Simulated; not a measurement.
Results of PBEsol (PAW) for hexagonal WC.

Settings: plane-wave cutoff 520 eV, 24×24×22 k mesh (along the axes of the cell as run), Fermi–Dirac smearing of 0.055 eV, no spin polarisation, scalar-relativistic PAW data made under PBE.

Computed at the level's own relaxed cell.

```
WC
1.0
    2.89884     0.00000     0.00000
   -1.44942     2.51047     0.00000
    0.00000     0.00000     2.82703
W C
1 1
Cartesian
  0.00000   0.00000   0.00000
  0.00000   1.67364   1.41352
```

### Question
Give the elastic tensor (Voigt notation, GPa, ions relaxed, in the Cartesian axes of the cell as printed).

### Answer

```
  738.1   239.9   187.9     0.0     0.0     0.0
  239.9   738.1   187.9     0.0     0.0     0.0
  187.9   187.9   984.0     0.0     0.0     0.0
    0.0     0.0     0.0   321.8     0.0     0.0
    0.0     0.0     0.0     0.0   321.8     0.0
    0.0     0.0     0.0     0.0     0.0   249.1
```

Spin–orbit coupling is not included.

Computed values are for the static lattice.
